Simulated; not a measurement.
Starting geometry of a relaxation of a model of amorphous Si$_{24}$O$_{49}$Mg, as a machine-learned potential (CHGNet) left it. It is a model cell: composition and starting density were chosen by hand, and all elements were melted together.

```yaml
crystal:
  lattice:
    - [10.35630, 0.00000, 0.00000]
    - [0.00000, 10.35630, 0.00000]
    - [0.00000, 0.00000, 10.35630]
  atoms:
    - { symbol: Si, position: [0.22133, 0.73311, 0.23542] }
    - { symbol: Si, position: [0.08342, 0.09045, 0.03247] }
    - { symbol: Si, position: [0.32348, 0.46137, 0.59383] }
    - { symbol: Si, position: [0.51455, 0.37550, 0.38987] }
    - { symbol: Si, position: [0.49806, 0.66279, 0.31919] }
    - { symbol: Si, position: [0.97749, 0.13867, 0.78356] }
    - { symbol: Si, position: [0.66404, 0.38627, 0.00306] }
    - { symbol: Si, position: [0.07877, 0.41172, 0.40938] }
    - { symbol: Si, position: [0.23975, 0.24000, 0.72357] }
    - { symbol: Si, position: [0.72043, 0.14076, 0.89665] }
    - { symbol: Si, position: [0.08648, 0.14441, 0.51850] }
    - { symbol: Si, position: [0.39656, 0.19768, 0.19038] }
    - { symbol: Si, position: [0.64761, 0.10129, 0.44556] }
    - { symbol: Si, position: [0.24715, 0.72285, 0.66614] }
    - { symbol: Si, position: [0.62522, 0.66621, 0.05124] }
    - { symbol: Si, position: [0.09148, 0.39650, 0.10857] }
    - { symbol: Si, position: [0.01601, 0.68061, 0.46012] }
    - { symbol: Si, position: [0.67777, 0.15388, 0.17477] }
    - { symbol: Si, position: [0.14984, 0.63361, 0.95481] }
    - { symbol: Si, position: [0.56865, 0.89218, 0.84268] }
    - { symbol: Si, position: [0.47439, 0.87108, 0.55236] }
    - { symbol: Si, position: [0.88172, 0.55646, 0.00927] }
    - { symbol: Si, position: [0.16899, 0.01336, 0.27500] }
    - { symbol: Si, position: [0.35541, 0.08750, 0.93789] }
    - { symbol: O, position: [0.99561, 0.04397, 0.90873] }
    - { symbol: O, position: [0.68253, 0.31388, 0.14658] }
    - { symbol: O, position: [0.73300, 0.08379, 0.30467] }
    - { symbol: O, position: [0.37672, 0.21325, 0.03352] }
    - { symbol: O, position: [0.42125, 0.33129, 0.26879] }
    - { symbol: O, position: [0.07974, 0.24779, 0.05387] }
    - { symbol: O, position: [0.13263, 0.39351, 0.26126] }
    - { symbol: O, position: [0.44637, 0.39430, 0.52930] }
    - { symbol: O, position: [0.79531, 0.44647, 0.93466] }
    - { symbol: O, position: [0.34431, 0.64616, 0.28203] }
    - { symbol: O, position: [0.51470, 0.00847, 0.47829] }
    - { symbol: O, position: [0.61033, 0.25562, 0.42383] }
    - { symbol: O, position: [0.01726, 0.27174, 0.45856] }
    - { symbol: O, position: [0.62019, 0.26607, 0.90583] }
    - { symbol: O, position: [0.18139, 0.48256, 0.00615] }
    - { symbol: O, position: [0.18943, 0.72103, 0.08074] }
    - { symbol: O, position: [0.00060, 0.07138, 0.63736] }
    - { symbol: O, position: [0.33925, 0.14391, 0.79337] }
    - { symbol: O, position: [0.52576, 0.10777, 0.18928] }
    - { symbol: O, position: [0.20461, 0.44465, 0.49512] }
    - { symbol: O, position: [0.04979, 0.02243, 0.17053] }
    - { symbol: O, position: [0.56499, 0.71964, 0.18680] }
    - { symbol: O, position: [0.97563, 0.52546, 0.44260] }
    - { symbol: O, position: [0.95312, 0.47067, 0.12007] }
    - { symbol: O, position: [0.89763, 0.77574, 0.47717] }
    - { symbol: O, position: [0.11331, 0.70229, 0.58705] }
    - { symbol: O, position: [0.68063, 0.00281, 0.83463] }
    - { symbol: O, position: [0.56448, 0.52139, 0.35006] }
    - { symbol: O, position: [0.57272, 0.51634, 0.02089] }
    - { symbol: O, position: [0.35145, 0.60968, 0.63047] }
    - { symbol: O, position: [0.45180, 0.96547, 0.92212] }
    - { symbol: O, position: [0.09261, 0.02569, 0.41552] }
    - { symbol: O, position: [0.25584, 0.88487, 0.26346] }
    - { symbol: O, position: [0.21805, 0.69764, 0.82466] }
    - { symbol: O, position: [0.09733, 0.70269, 0.32459] }
    - { symbol: O, position: [0.22255, 0.02764, 0.99443] }
    - { symbol: O, position: [0.32093, 0.85407, 0.60708] }
    - { symbol: O, position: [0.22675, 0.17978, 0.57721] }
    - { symbol: O, position: [0.75051, 0.06780, 0.55246] }
    - { symbol: O, position: [0.83567, 0.19860, 0.80350] }
    - { symbol: O, position: [0.59828, 0.76337, 0.92917] }
    - { symbol: O, position: [0.75455, 0.09967, 0.04728] }
    - { symbol: O, position: [0.29249, 0.38594, 0.72835] }
    - { symbol: O, position: [0.09322, 0.24550, 0.78402] }
    - { symbol: O, position: [0.27119, 0.13174, 0.25978] }
    - { symbol: O, position: [0.54916, 0.85015, 0.69194] }
    - { symbol: O, position: [0.51019, 0.75916, 0.44452] }
    - { symbol: O, position: [0.99283, 0.63244, 0.92643] }
    - { symbol: O, position: [0.78240, 0.66113, 0.07078] }
    - { symbol: Mg, position: [0.88127, 0.94668, 0.52901] }
```

Calculation: PBE, scalar-relativistic without spin-orbit coupling (plane waves to 420 eV, PAW). Sampling: the zone centre alone; Fermi-Dirac width 0.02 eV; no spin polarisation. The cell may change its shape at fixed volume.

Cut-offs for bonds: Si-Si 2.60 Å, Si-O 1.90 Å, Si-Mg 2.82 Å, O-O 1.58 Å, O-Mg 2.48 Å, Mg-Mg 3.19 Å. Two cations that share two anions don't count as bonded, nor two that share one unless they lie closer than Si-Si 2.38 Å, Si-Mg 2.74 Å, Mg-Mg 3.10 Å.

### Question
What does the relaxation do?

### Answer
The energy falls by 27 meV/atom in 14 steps, and the largest force component goes from 0.31 to 0.021 eV/Å. Self-consistency was reached. Stress components of up to 0.7 GPa stay. Mean coordination at one set of cut-offs (metal atoms count anions alone where O, N, F or Cl are present): Si 4.00 to 4.00, O 2.02 to 2.02, Mg 3.00 to 3.00.

### Question
Which 6 atoms move most, and how (Å, apart from the cell's own change and a common shift)?

### Answer

| atom | dx | dy | dz |
|---|---|---|---|
| O51 | -0.40 | 0.29 | -0.48 |
| O66 | -0.52 | -0.25 | -0.29 |
| O47 | 0.24 | -0.13 | 0.46 |
| O67 | -0.48 | 0.09 | -0.18 |
| O25 | -0.10 | -0.24 | 0.36 |
| O37 | 0.24 | -0.19 | 0.31 |
